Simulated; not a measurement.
Structure of molten Zr$_{24}$O$_{48}$ (periodic cell): The frame is taken from the liquid, at a set temperature of 3300 K (mean kinetic temperature of the stretch 3312 K), run with the CHGNet potential and a short-range wall. O atoms were pushed apart under 1.9 Å during the dynamics, to hinder bonds among them. The volume is set by the preparation, not predicted. It is a model cell: composition and starting density were chosen by hand, and all elements were melted together. The stretch lasted under a few ps.

```
CELL_PARAMETERS angstrom
      9.78664     0.00000     0.00000
      0.00000     9.78664     0.00000
      0.00000     0.00000     9.78664
ATOMIC_POSITIONS crystal
  Zr 0.42959 0.04742 0.00791
  Zr 0.66908 0.63049 0.89314
  Zr 0.78895 0.95770 0.86830
  Zr 0.49435 0.45047 0.43403
  Zr 0.36025 0.08408 0.58038
  Zr 0.17862 0.05438 0.29713
  Zr 0.13093 0.41586 0.60479
  Zr 0.83322 0.28438 0.99530
  Zr 0.85389 0.96934 0.22691
  Zr 0.43656 0.79020 0.79249
  Zr 0.49512 0.77835 0.18645
  Zr 0.13724 0.69986 0.34905
  Zr 0.12876 0.13679 0.83742
  Zr 0.09967 0.48128 0.90460
  Zr 0.91653 0.33158 0.30157
  Zr 0.57769 0.14084 0.31069
  Zr 0.70694 0.76423 0.52866
  Zr 0.81542 0.64315 0.16426
  Zr 0.46926 0.36914 0.81467
  Zr 0.84234 0.11411 0.54683
  Zr 0.28208 0.42697 0.23004
  Zr 0.12730 0.81484 0.01125
  Zr 0.78803 0.46727 0.58616
  Zr 0.07555 0.85904 0.61953
  O  0.29742 0.44671 0.47912
  O  0.44074 0.15349 0.80972
  O  0.01410 0.70919 0.10990
  O  0.77660 0.19884 0.16511
  O  0.85691 0.74331 0.33375
  O  0.37663 0.16129 0.17800
  O  0.70934 0.02348 0.40373
  O  0.96333 0.11872 0.99077
  O  0.80768 0.42042 0.14797
  O  0.02316 0.35729 0.02668
  O  0.05823 0.51789 0.28896
  O  0.98254 0.08559 0.35835
  O  0.47863 0.25838 0.48231
  O  0.54728 0.81198 0.61786
  O  0.09685 0.66365 0.55178
  O  0.02870 0.87440 0.84690
  O  0.76530 0.53829 0.40657
  O  0.69008 0.12057 0.94675
  O  0.63119 0.40462 0.89657
  O  0.79811 0.88574 0.03968
  O  0.73996 0.24905 0.67383
  O  0.47461 0.59885 0.87259
  O  0.17134 0.89101 0.45316
  O  0.58608 0.98242 0.15443
  O  0.54252 0.72512 0.37977
  O  0.78791 0.68193 0.68511
  O  0.59712 0.47728 0.62359
  O  0.04158 0.33779 0.76992
  O  0.23195 0.02419 0.99103
  O  0.99298 0.08565 0.69129
  O  0.26387 0.96680 0.71026
  O  0.63215 0.62530 0.10432
  O  0.40252 0.01461 0.35914
  O  0.71141 0.28646 0.38894
  O  0.64063 0.82453 0.83859
  O  0.21222 0.17405 0.51126
  O  0.12424 0.27305 0.28179
  O  0.03901 0.95023 0.16145
  O  0.88481 0.90596 0.62428
  O  0.95658 0.34628 0.51570
  O  0.29986 0.38043 0.95850
  O  0.49970 0.36906 0.22756
  O  0.23798 0.59172 0.75151
  O  0.86427 0.55762 0.88475
  O  0.27198 0.82847 0.18009
  O  0.24764 0.28188 0.71901
  O  0.33388 0.66333 0.28130
  O  0.44798 0.84003 0.97593
```

Method: PBE, scalar-relativistic without spin-orbit coupling (plane waves to 420 eV, PAW). Sampling: the zone centre alone; Fermi-Dirac width 0.1 eV; no spin polarisation.

Task: What static pressure (without the ions' kinetic part) does the frame have on this sampling and cutoff?

Result: 1.61 GPa

Task: Give the DFT forces beside those of the CHGNet potential, and the mean absolute difference of the components.

Result: 
| atom | Fx | Fy | Fz | Fx CHGNet | Fy CHGNet | Fz CHGNet |
|---|---|---|---|---|---|---|
| Zr1 | 1.37 | 4.11 | 0.96 | 2.19 | 3.53 | 0.38 |
| Zr2 | 3.43 | -3.14 | -1.16 | 3.39 | -2.82 | -1.00 |
| Zr3 | 2.10 | 4.52 | -1.17 | 2.07 | 4.18 | -2.48 |
| Zr4 | 2.74 | -0.75 | -0.19 | 2.77 | -0.41 | -0.09 |
| Zr5 | 1.85 | 2.84 | -2.36 | 3.12 | 2.36 | -1.78 |
| Zr6 | 3.68 | 1.46 | -0.51 | 3.33 | 1.21 | -0.50 |
| Zr7 | 3.30 | -0.45 | -1.25 | 3.13 | 0.59 | -0.81 |
| Zr8 | -2.48 | -1.07 | -2.74 | -2.57 | -0.36 | -3.10 |
| Zr9 | -1.31 | 2.03 | -0.39 | -2.12 | 1.60 | -0.63 |
| Zr10 | -2.21 | -1.93 | -4.03 | -2.88 | -2.34 | -4.54 |
| Zr11 | -1.84 | 1.08 | 3.30 | -1.37 | 1.00 | 2.54 |
| Zr12 | 0.62 | -0.07 | -1.49 | 0.56 | 0.03 | -2.01 |
| Zr13 | -0.84 | 0.10 | 0.29 | -0.98 | 0.13 | -0.13 |
| Zr14 | 0.83 | 0.15 | -0.69 | 1.43 | 1.26 | -1.33 |
| Zr15 | -0.58 | -0.12 | -0.55 | -0.55 | -0.25 | -1.04 |
| Zr16 | -3.59 | 2.89 | -1.85 | -3.07 | 3.14 | -2.17 |
| Zr17 | 1.52 | 0.75 | -3.61 | 1.43 | 1.19 | -4.05 |
| Zr18 | 3.53 | -3.50 | 2.27 | 4.20 | -3.01 | 1.71 |
| Zr19 | -3.53 | -0.96 | -0.96 | -4.09 | -0.54 | -1.56 |
| Zr20 | 0.09 | 3.57 | 1.49 | -0.20 | 2.87 | 1.64 |
| Zr21 | -0.69 | -3.38 | -1.47 | -0.39 | -2.65 | -1.10 |
| Zr22 | 3.21 | 5.01 | -0.33 | 3.80 | 4.35 | -0.92 |
| Zr23 | 0.62 | -2.22 | 1.68 | 1.34 | -1.99 | 2.64 |
| Zr24 | 0.39 | -0.16 | 4.44 | 0.46 | -0.23 | 5.15 |
| O25 | -0.18 | 0.78 | -1.75 | -0.50 | 1.02 | -2.14 |
| O26 | 0.65 | -0.58 | 1.11 | 0.68 | -0.52 | 0.66 |
| O27 | -1.73 | -3.65 | 1.08 | -3.07 | -4.16 | 1.94 |
| O28 | 0.93 | -3.60 | 3.01 | 0.97 | -4.14 | 3.59 |
| O29 | 0.38 | 3.73 | -0.74 | 0.63 | 3.90 | -0.01 |
| O30 | -0.57 | -0.21 | -1.74 | -0.91 | 0.00 | -1.21 |
| O31 | 1.90 | -3.15 | 1.34 | 2.21 | -3.41 | 1.39 |
| O32 | 0.24 | 0.16 | -2.94 | 0.51 | -0.18 | -2.56 |
| O33 | 0.60 | 4.43 | 1.08 | 0.72 | 4.91 | 1.19 |
| O34 | 1.29 | 0.41 | 1.74 | 1.23 | -0.19 | 2.25 |
| O35 | 0.86 | 0.35 | 0.32 | 0.62 | 0.20 | 0.43 |
| O36 | -3.08 | 0.39 | 1.59 | -3.13 | 0.64 | 1.84 |
| O37 | -0.07 | -1.60 | 0.78 | -0.07 | -1.88 | 0.84 |
| O38 | -3.05 | 1.46 | 1.29 | -2.94 | 1.60 | 1.52 |
| O39 | -0.94 | -0.68 | -1.07 | -0.88 | -0.95 | -1.05 |
| O40 | 0.07 | -0.56 | -0.33 | -0.31 | -0.21 | -0.53 |
| O41 | -0.43 | 0.41 | 0.30 | -0.70 | 0.19 | -0.41 |
| O42 | 0.22 | -1.58 | -2.16 | -0.21 | -1.32 | -2.21 |
| O43 | 2.71 | -0.04 | 1.65 | 3.75 | -0.13 | 2.37 |
| O44 | 0.96 | -3.42 | 3.75 | 1.08 | -3.52 | 4.11 |
| O45 | 1.77 | -1.26 | -1.52 | 1.65 | -0.78 | -1.68 |
| O46 | -1.15 | 0.93 | -1.67 | -1.57 | 0.57 | -1.58 |
| O47 | 0.00 | 0.88 | -2.57 | 0.50 | 1.27 | -3.08 |
| O48 | -0.71 | -1.65 | 1.08 | -0.75 | -1.63 | 1.08 |
| O49 | 2.09 | -0.26 | -1.23 | 2.39 | -0.56 | -0.96 |
| O50 | -0.30 | -2.95 | -0.83 | -0.16 | -3.45 | -0.25 |
| O51 | -2.96 | 0.39 | 0.29 | -3.54 | 0.51 | 0.43 |
| O52 | -2.70 | 1.91 | 1.45 | -2.55 | 1.22 | 2.12 |
| O53 | -0.89 | -0.20 | -1.24 | -0.90 | -0.09 | -0.98 |
| O54 | 1.50 | 1.37 | 0.31 | 1.47 | 1.01 | 0.17 |
| O55 | -0.85 | -2.70 | 1.35 | -1.26 | -2.59 | 1.52 |
| O56 | -2.04 | 1.94 | -0.76 | -2.98 | 1.56 | -0.73 |
| O57 | -0.23 | -0.27 | 3.44 | -0.52 | -0.32 | 3.14 |
| O58 | 2.49 | 0.19 | 1.47 | 2.36 | 0.21 | 1.62 |
| O59 | -0.26 | 0.41 | -0.04 | 0.07 | 0.79 | -0.04 |
| O60 | -1.57 | -1.06 | -2.02 | -2.19 | -0.52 | -1.89 |
| O61 | 1.99 | 0.37 | -1.15 | 2.12 | 0.20 | -1.32 |
| O62 | 1.27 | -0.64 | 0.65 | 1.38 | -0.22 | 0.67 |
| O63 | -4.69 | -0.76 | -2.66 | -4.73 | -0.40 | -2.80 |
| O64 | -0.37 | -0.14 | -0.37 | -0.45 | -0.46 | -0.63 |
| O65 | -0.56 | 1.50 | 1.41 | -0.59 | 1.07 | 1.60 |
| O66 | -2.66 | 2.69 | 2.31 | -2.71 | 2.30 | 1.66 |
| O67 | -1.50 | -0.32 | 1.49 | -1.26 | -0.73 | 0.90 |
| O68 | 0.90 | -0.46 | 1.96 | 1.70 | -0.89 | 1.73 |
| O69 | -1.15 | 2.73 | -1.87 | -1.26 | 3.31 | -1.75 |
| O70 | 2.01 | -0.20 | -0.54 | 1.55 | -0.42 | -0.78 |
| O71 | -0.86 | -6.77 | 1.10 | -1.37 | -6.80 | 1.76 |
| O72 | -1.53 | 0.50 | 2.14 | -1.05 | 1.12 | 3.28 |
(forces in eV/Å)
Mean absolute difference 0.349 eV/Å against an r.m.s. DFT component of 1.94 eV/Å.
